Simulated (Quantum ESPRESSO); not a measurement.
Output of a Quantum ESPRESSO run (abridged):

```
     Message from routine setup:
     using ibrav=0 with symmetry is DISCOURAGED, use correct ibrav instead
     G-vector sticks info
     --------------------
     sticks:   dense  smooth     PW     G-vecs:    dense   smooth      PW
     Sum        4869    3911   1083               173511   124371   18189

     bravais-lattice index     =            0
     lattice parameter (alat)  =      19.9551  a.u.
     unit-cell volume          =    2601.5525 (a.u.)^3
     number of atoms/cell      =           16
     number of atomic types    =            3
     number of electrons       =       169.00
     number of Kohn-Sham states=          102
     kinetic-energy cutoff     =      50.0000  Ry
     charge density cutoff     =     250.0000  Ry
     scf convergence threshold =      1.0E-11
     mixing beta               =       0.7000
     number of iterations used =            8  plain     mixing
     Exchange-correlation= SLA  PW   PSX  PSC
                           (   1   4  10   8   0   0   0)

     crystal axes: (cart. coord. in units of alat)
               a(1) = (   1.000000   0.000000   0.000000 )
               a(2) = (   0.000000   0.305039   0.536639 )
               a(3) = (   0.000000  -0.305039   0.536639 )

     reciprocal axes: (cart. coord. in units 2 pi/alat)
               b(1) = (  1.000000  0.000000 -0.000000 )
               b(2) = ( -0.000000  1.639134  0.931725 )
               b(3) = (  0.000000 -1.639134  0.931725 )

     ./sr_pbesol_v1.uspp.F.UPF
     Pseudo is Ultrasoft + core correction, Zval = 10.0
     Using radial grid of  883 points,  6 beta functions with:
     Q(r) pseudized with  6 coefficients,  rinner =    1.400   1.400   1.400
                                                       1.400   1.400

     ./mg_pbesol_v1.4.uspp.F.UPF
     Pseudo is Ultrasoft, Zval = 10.0
     Using radial grid of  821 points,  7 beta functions with:
   [... lines left out ...]
        15        Mg     tau(  15) = (   0.7402500   0.0000000   0.8910782  )
        16        Ga     tau(  16) = (   0.5000000   0.0000000   0.7014837  )

     number of k points=     8  Marzari-Vanderbilt smearing, width (Ry)=  0.0100
                       cart. coord. in units 2pi/alat
        k(    1) = (   0.0000000   0.0000000   0.0000000), wk =   0.1111111
        k(    2) = (   0.0000000  -0.5463780   0.3105751), wk =   0.4444444
        k(    3) = (   0.0000000   0.0000000   0.6211501), wk =   0.2222222
        k(    4) = (   0.0000000   1.0927561  -0.0000000), wk =   0.2222222
        k(    5) = (  -0.5000000   0.0000000   0.0000000), wk =   0.1111111
        k(    6) = (  -0.5000000  -0.5463780   0.3105751), wk =   0.4444444
        k(    7) = (  -0.5000000   0.0000000   0.6211501), wk =   0.2222222
        k(    8) = (  -0.5000000   1.0927561  -0.0000000), wk =   0.2222222

     Dense  grid:   173511 G-vectors     FFT dimensions: ( 108,  64,  64)

     Smooth grid:   124371 G-vectors     FFT dimensions: (  90,  60,  60)

     Initial potential from superposition of free atoms

     starting charge     163.7660, renormalised to     169.0000

     negative rho (up, down):  6.767E-02 0.000E+00
     Self-consistent Calculation

     iteration #  1     ecut=    50.00 Ry     beta= 0.70
     Davidson diagonalization with overlap
     ethr =  1.00E-02,  avg # of iterations =  6.2

     negative rho (up, down):  6.541E-02 0.000E+00

     total energy              =   -2234.44068985 Ry
     estimated scf accuracy    <       5.07605724 Ry

     iteration #  2     ecut=    50.00 Ry     beta= 0.70
     Davidson diagonalization with overlap
     ethr =  3.00E-03,  avg # of iterations =  4.6

     negative rho (up, down):  6.525E-02 0.000E+00

     total energy              =   -2232.31532206 Ry
     estimated scf accuracy    <      22.01643805 Ry

     iteration #  3     ecut=    50.00 Ry     beta= 0.70
     Davidson diagonalization with overlap
     ethr =  3.00E-03,  avg # of iterations =  5.5

     negative rho (up, down):  6.537E-02 0.000E+00

     total energy              =   -2235.04143740 Ry
     estimated scf accuracy    <      16.29328806 Ry

   [... 11 blocks of this kind left out ...]

     iteration # 15     ecut=    50.00 Ry     beta= 0.70
     Davidson diagonalization with overlap
     ethr =  1.01E-12,  avg # of iterations =  1.9

     negative rho (up, down):  6.716E-02 0.000E+00

     total energy              =   -2236.65277472 Ry
     estimated scf accuracy    <          4.6E-11 Ry

     iteration # 16     ecut=    50.00 Ry     beta= 0.70
     Davidson diagonalization with overlap
     ethr =  1.00E-13,  avg # of iterations =  2.2

     negative rho (up, down):  6.716E-02 0.000E+00
     End of self-consistent calculation

          k = 0.0000 0.0000 0.0000 ( 15525 PWs)   bands (ev):

   -88.2565 -88.2523 -88.2242 -70.1915 -70.1915 -70.1325 -70.0796 -70.0456
   -70.0456 -70.0447 -70.0447 -70.0329 -70.0320 -70.0045 -70.0036 -69.9906
   -69.9905 -37.1513 -37.1512 -37.1495 -37.1494 -37.1486 -37.1485 -37.1024
   -37.0901 -37.0891 -37.0424 -37.0423 -37.0389 -37.0130 -37.0130 -37.0121
   -37.0105 -37.0082 -37.0078 -37.0068 -37.0066 -37.0059 -37.0051 -37.0019
   -36.9950 -36.9935 -36.9929 -36.9926 -36.9890 -36.9887 -36.9865 -36.9805
   -36.9748 -36.9644 -36.9620 -36.9597 -36.9544 -36.9532 -36.9526 -36.9506
   -36.9501 -36.9479 -36.9476 -29.4718 -11.6532 -11.6519 -11.5815  -8.7638
    -8.7596  -8.7440  -8.7419  -8.7412  -1.3930  -0.2776   0.3516   2.2385
     3.3737   3.4936   3.6995   3.7632   3.7652   3.9834   4.0522   4.4044
     4.4599   4.4872   4.6305   4.7219   4.8668   4.8866   5.0172   5.2504
     5.3594   5.3630   6.5282   7.5568   7.8038   7.9379   8.3003   8.3846
     8.5877   8.6000   8.6113   8.8009   9.1067   9.1533

          k = 0.0000-0.5464 0.3106 ( 15537 PWs)   bands (ev):

   -88.2565 -88.2523 -88.2242 -70.1915 -70.1915 -70.1325 -70.0796 -70.0455
   -70.0455 -70.0449 -70.0449 -70.0327 -70.0322 -70.0043 -70.0037 -69.9906
   -69.9905 -37.1510 -37.1510 -37.1495 -37.1494 -37.1484 -37.1484 -37.1023
   -37.0892 -37.0888 -37.0423 -37.0417 -37.0397 -37.0127 -37.0123 -37.0122
   -37.0110 -37.0066 -37.0066 -37.0059 -37.0053 -37.0049 -37.0046 -36.9985
   -36.9963 -36.9963 -36.9947 -36.9935 -36.9910 -36.9891 -36.9885 -36.9789
   -36.9756 -36.9624 -36.9618 -36.9600 -36.9554 -36.9542 -36.9532 -36.9510
   -36.9504 -36.9482 -36.9479 -29.4717 -11.6541 -11.6533 -11.5931  -8.7636
    -8.7596  -8.7410  -8.7402  -8.7318  -0.9370   0.1068   0.8459   1.1568
     1.9628   2.3800   2.5490   2.7834   3.5020   3.6578   3.8944   3.9424
     4.5577   4.7021   5.3587   5.6115   5.9520   6.0548   6.1877   6.5492
     6.9082   6.9134   6.9881   7.1894   7.7308   7.7934   7.8797   8.2213
     8.3459   8.7143   9.2276   9.3687   9.5150   9.5504

   [... 6 blocks of this kind left out ...]

   [... lines left out ...]
     the Fermi energy is     5.6489 ev
!    total energy              =   -2236.65277472 Ry
   [... lines left out ...]
     atom    5 type  2   force =     0.00000000    0.00007893    0.00303819
     atom    6 type  2   force =     0.00000000    0.00029077   -0.00155761
     atom    7 type  2   force =     0.00000000   -0.00029077   -0.00155761
     atom    8 type  2   force =     0.00352952   -0.00169525    0.00103112
     atom    9 type  2   force =    -0.00352952    0.00169525    0.00103112
     atom   10 type  2   force =    -0.00352952   -0.00169525    0.00103112
     atom   11 type  2   force =     0.00352952    0.00169525    0.00103112
     atom   12 type  2   force =     0.00128111    0.00000000   -0.00208992
     atom   13 type  2   force =    -0.00128111    0.00000000   -0.00208992
     atom   14 type  2   force =     0.00360290    0.00000000   -0.00204054
     atom   15 type  2   force =    -0.00360290    0.00000000   -0.00204054
     atom   16 type  3   force =     0.00000000    0.00000000   -0.00322422

     Total force =     0.012419     Total SCF correction =     0.000004

     negative rho (up, down):  6.716E-02 0.000E+00
          total   stress  (Ry/bohr**3)                   (kbar)     P=       -8.60
  -0.00010599   0.00000000   0.00000000          -15.59        0.00        0.00
   0.00000000  -0.00004579  -0.00000000            0.00       -6.74       -0.00
   0.00000000  -0.00000000  -0.00002367            0.00       -0.00       -3.48

   JOB DONE.
```

Task: What input produced this log?

Result: Other spellings and defaults could give the same log, and not every line can be read from it. The input that was run (DFT, PBEsol, plane waves, GBRV 1.5 ultrasoft (PBESOL) pseudopotentials):

```fortran
&CONTROL
   calculation = 'scf'
   prefix = 'pwscf'
   outdir = './work'
   pseudo_dir = './'
   tprnfor = .true.
   tstress = .true.
/
&SYSTEM
   ibrav = 0
   celldm(1) = 19.95514883
   nat = 16
   ntyp = 3
   ecutwfc = 50
   ecutrho = 250
   occupations = 'smearing'
   smearing = 'marzari-vanderbilt'
   degauss = 0.0099958
/
&ELECTRONS
   conv_thr = 1.0e-11
/
ATOMIC_SPECIES
Sr    87.6200  sr_pbesol_v1.uspp.F.UPF
Mg    24.3050  mg_pbesol_v1.4.uspp.F.UPF
Ga    69.7230  ga_pbesol_v1.4.uspp.F.UPF
ATOMIC_POSITIONS {crystal}
Sr    0.50000000    0.17091000    0.17091000
Mg    0.00000000    0.16591000    0.16591000
Mg    0.00000000    0.66879000    0.66879000
Mg    0.50000000    0.18044000    0.66494000
Mg    0.50000000    0.66494000    0.18044000
Mg    0.00000000    0.16238000    0.67056000
Mg    0.00000000    0.67056000    0.16238000
Mg    0.23990000    0.33889000    0.82511000
Mg    0.76010000    0.82511000    0.33889000
Mg    0.76010000    0.33889000    0.82511000
Mg    0.23990000    0.82511000    0.33889000
Mg    0.23609000    0.33699000    0.33699000
Mg    0.76391000    0.33699000    0.33699000
Mg    0.25975000    0.83024000    0.83024000
Mg    0.74025000    0.83024000    0.83024000
Ga    0.50000000    0.65359000    0.65359000
K_POINTS {automatic}
2 3 3  0 0 0
CELL_PARAMETERS {alat}
   1.00000000     0.00000000     0.00000000
   0.00000000     0.30503911     0.53663892
   0.00000000    -0.30503911     0.53663892
```

The starting cell comes from a database of computed structures (which also holds hypothetical and non-ambient phases and stackings), without a prior relaxation at this level.
